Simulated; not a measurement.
Consider the following.

```yaml
crystal:
  lattice:
    - [4.82139, 0.00000, 0.00000]
    - [2.41070, 4.17545, 0.00000]
    - [0.00000, 0.00000, 6.55004]
  atoms:
    - { symbol: Nb, position: [0.50000, 0.00000, 0.66667] }
    - { symbol: Nb, position: [0.00000, 0.50000, 0.33333] }
    - { symbol: Nb, position: [0.50000, 0.50000, 0.00000] }
    - { symbol: Si, position: [0.68147, 0.15926, 0.33333] }
    - { symbol: Si, position: [0.84074, 0.84074, 0.00000] }
    - { symbol: Si, position: [0.15926, 0.68147, 0.66667] }
    - { symbol: Si, position: [0.31853, 0.84074, 0.33333] }
    - { symbol: Si, position: [0.15926, 0.15926, 0.00000] }
    - { symbol: Si, position: [0.84074, 0.31853, 0.66667] }
```

No spin polarisation.

The values are results of Kohn–Sham DFT with the PBEsol functional, run with PAW and 420 eV plane waves, without spin-orbit coupling, not measurements. Settings: 11×11×7 k-points, 0.05 eV Fermi–Dirac smearing.

### Question
Predict the band gap, pressure and space group.

### Answer
The band gap comes out as zero and the pressure (mean of the normal stresses, compression positive) is -3.0 GPa. The space group is P6_422 (No. 181).

The cells carry an imposed strain or load. Stability against distortions was not tested. The final runs are not spin-polarised. The cell was made from NbSi2 (space group P6_422, No. 181) by this change: biaxial strain +1.13 %, plane normal [001], relaxed out of plane.
